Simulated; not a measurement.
For Mg (Im-3m, No. 229, 1 atoms in the cell; start mp-110; another form than the element's usual one), LDA (PAW) gives:

```
Property                               Value
------------------------------  ------------
equilibrium lattice constant a       3.508 Å
bulk modulus                        38.7 GPa
cohesive energy                 1.74 eV/atom
```

Q: What does r²SCAN (plane waves, PAW) give for the same quantities?

A: 
- lattice constant a: 3.558 Å (grows by 1.4 %)
- bulk modulus: 38.8 GPa (hardly moves)
- cohesive energy: 1.68 eV/atom (shrinks by 0.06 eV/atom)

Changes are worked out from the printed values.

Unless a cell is named, each level is at its own relaxed cell (LDA 21.59, r²SCAN 22.52 Å³/atom).

Caveats: the bulk modulus is −V dP/dV from two relaxed cells at ±2 % in volume (LDA, r²SCAN); the relaxation could not lower the start's symmetry, so the cell can be a saddle point above a distorted one (LDA, r²SCAN). The program's density-functional and Hartree–Fock values are scalar-relativistic unless marked +SOC, with PAW data made under PBE.

A start named mp-… is a Materials Project structure, which need not be a measured phase.
